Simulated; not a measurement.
Terminations of the (111) surface of fcc Pd, measured from the surface 'clean 1x1'. Atoms come from or go to: Ag: fcc Ag, Au: fcc Au, Co: hcp Co, ferromagnetic, Cr: bcc Cr, antiferromagnetic, I: ½ I2(g), Ni: fcc Ni, ferromagnetic, Pd: fcc Pd, Re: hcp Re, Rh: fcc Rh, Ru: hcp Ru, Sc: hcp Sc. ΔE is the energy of forming the row's surface from that one (negative: more stable at these reservoirs); the vacuum level's shift is aligned on the shared bottom. No zero-point or thermal terms. These are constructed structures in small cells; real faces may alloy, dewet or reconstruct in larger ones, and not all known structures of the face are among them. Slabs of about 11 Å before any added layer, Fermi-Dirac smearing of 0.1 eV. Bottom of the slabs: a bare face, its two planes held. Relaxed from the named starts with such symmetry as they have, on meshes of like density; energies extrapolated to zero smearing; no spin-orbit coupling, no U. Spin-polarised runs, if any, are marked in brackets, and their order is one that fits the cell; the others ran without spin. A dash marks a value that is undefined for that row (no clear gap, or no work function of a gapped slab) or was not read reliably on its mesh.

Computed with PBE (plane waves to 420 eV, PAW).

```csv
surface,atoms added per 1x1,ΔE per 1x1 (eV),shift of the vacuum level (eV),work function (eV)
"(√3x√3)R30° surface alloy, Ag on one Pd site of the top plane","+0.333 Ag, -0.333 Pd",-0.09,-0.19,5.03
"(√3x√3)R30°, one Pd site of the top plane empty",-0.333 Pd,0.30,-0.47,4.75
a pseudomorphic layer of Re in the other hollow,+1 Re,0.86,0.32,5.54
a pseudomorphic layer of Au in the host's stacking,+1 Au,?,-0.01,5.21
a pseudomorphic layer of Ag in the host's stacking,+1 Ag,-0.28,-0.62,4.60
"a layer of Co in place of the second plane [spin, 3.0 μB a cell]","+1 Co, -1 Pd",0.03,-0.44,4.79
a pseudomorphic layer of Ru in the other hollow,+1 Ru,?,0.08,5.30
"a layer of Cr in place of the second plane [spin, 2.2 μB a cell]","+1 Cr, -1 Pd",?,-0.68,4.54
a layer of Rh in place of the second plane,"-1 Pd, +1 Rh",0.19,-0.21,5.01
a layer of Sc in place of the third plane,"-1 Pd, +1 Sc",?,0.14,5.38
"a layer of Ni in place of the second plane [spin, 1.8 μB a cell]","+1 Ni, -1 Pd",0.05,-0.25,4.98
"p(2x2) layer of I, one a cell, on the site that continues the host's stacking",+0.25 I,-0.44,-0.54,4.68
```

Problem. Some entries are withheld; supply them.

Solution. 
- a pseudomorphic layer of Au in the host's stacking, ΔE per 1x1 (eV): -0.35
- a pseudomorphic layer of Ru in the other hollow, ΔE per 1x1 (eV): 0.98
- a layer of Cr in place of the second plane [spin, 2.2 μB a cell], ΔE per 1x1 (eV): 0.13
- a layer of Sc in place of the third plane, ΔE per 1x1 (eV): -0.97
